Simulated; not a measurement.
Starting structure for Cu on the 1x1 (100) surface of monoclinic HfO2 (cut with top plane 2 O), one in a 1x1 cell, started at the site 'top O'.

Host crystal: monoclinic HfO2, with a band gap (PBE, scalar-relativistic without spin-orbit coupling).

```yaml
crystal:
  lattice:
    - [5.21201, 0.00000, 0.00000]
    - [0.00000, 5.35246, 0.00000]
    - [0.00000, 0.00000, 28.50000]
  atoms:
    - { symbol: O, position: [0.18629, 0.86339, 0.33630] }
    - { symbol: O, position: [0.31371, 0.36339, 0.33630] }
    - { symbol: Hf, position: [0.07292, 0.16028, 0.37287] }
    - { symbol: Hf, position: [0.42708, 0.66028, 0.37287] }
    - { symbol: O, position: [0.73895, 0.90072, 0.39944] }
    - { symbol: O, position: [0.76105, 0.40072, 0.39944] }
    - { symbol: O, position: [0.24321, 0.43921, 0.42373] }
    - { symbol: O, position: [0.25679, 0.93921, 0.42373] }
    - { symbol: Hf, position: [0.55357, 0.17504, 0.45058] }
    - { symbol: Hf, position: [0.94643, 0.67504, 0.45058] }
    - { symbol: O, position: [0.66702, 0.50181, 0.48738] }
    - { symbol: O, position: [0.83298, 0.00181, 0.48738] }
    - { symbol: O, position: [0.16702, 0.67450, 0.51262] }
    - { symbol: O, position: [0.33298, 0.17450, 0.51262] }
    - { symbol: Hf, position: [0.05357, 0.00128, 0.54942] }
    - { symbol: Hf, position: [0.44643, 0.50128, 0.54942] }
    - { symbol: O, position: [0.74321, 0.73711, 0.57627] }
    - { symbol: O, position: [0.75679, 0.23711, 0.57627] }
    - { symbol: O, position: [0.23895, 0.27559, 0.60056] }
    - { symbol: O, position: [0.26105, 0.77559, 0.60056] }
    - { symbol: Hf, position: [0.57292, 0.01603, 0.62713] }
    - { symbol: Hf, position: [0.92708, 0.51603, 0.62713] }
    - { symbol: O, position: [0.68629, 0.31293, 0.66370] }
    - { symbol: O, position: [0.81371, 0.81293, 0.66370] }
    - { symbol: Cu, position: [0.68629, 0.31293, 0.73458] }
```

Calculation: PBE (plane waves to 420 eV, PAW).

Slab: 25 atoms, 9.3 Å thick at the start under the adsorbate (thin: gaps and levels are the slab's own); k 4x4x1, smearing 0.01 eV, dipole-corrected; 12 atoms held, the rest relaxed; no symmetry held; spin-polarised, no spin-orbit, no U, no dispersion correction. Held atoms (counted from 1): 1, 2, 3, 4, 5, 6, 7, 8, 9, 10, 11, 12.

**Question.** Which atoms move most when this structure relaxes, how far, and what energy is gained?

**Answer.** the energy falls by 0.99 eV. The run ends with a moment of 1.0 μB a cell. At the end it is bonded to 4 Hf + O. In PBE it is, or lies within 0.03 eV of, the lowest of the starts that converged. Moves over a fifth of the largest (Å, atoms counted from 1):

```csv
atom,Δx,Δy,Δz
Cu25,-1.63,0.88,-1.23
```

Path of the relaxation:

| step | E − E_final (eV) | largest force component (eV/Å) |
|---|---|---|
| 1 | 0.985 | 1.011 |
| 4 | 0.904 | 0.150 |
| 6 | 0.807 | 0.350 |
| 9 | 0.537 | 0.457 |
| 12 | 0.281 | 0.266 |
| 15 | 0.050 | 0.249 |
| 17 | 0.004 | 0.104 |
| 21 | 0.000 | 0.019 |
